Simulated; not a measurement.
SiC in the zinc blende structure, quasi-harmonic lattice dynamics with the program, PBE functional, plane-wave PAW. Another polymorph of this substance is known too; which is more stable was not tested here. Dynamical quadrupoles are not included, which affects long acoustic waves in this non-centrosymmetric crystal.

| T (K) | α_L (10⁻⁶/K) | C_P (J/mol/K) | bulk modulus B_T (GPa) | γ |
|---|---|---|---|---|
| 50 | 0.0 | 0.5 | 209 | 0.34 |
| 100 | 0.2 | 4.6 | 208 | 0.39 |
| 150 | 0.7 | 10.8 | 208 | 0.51 |
| 250 | 2.0 | 23.0 | 208 | 0.70 |
| 300 | 2.7 | 27.9 | 207 | 0.76 |
| 450 | 4.0 | … | 205 | 0.84 |
| 550 | 4.5 | 41.1 | … | 0.87 |
| 850 | 5.3 | 46.3 | 200 | 0.90 |

Fill in the missing entries.


- 450, C_P (J/mol/K): 37.5
- 550, bulk modulus B_T (GPa): 204

No phase change or melting is allowed for: the numbers belong to this structure as given.
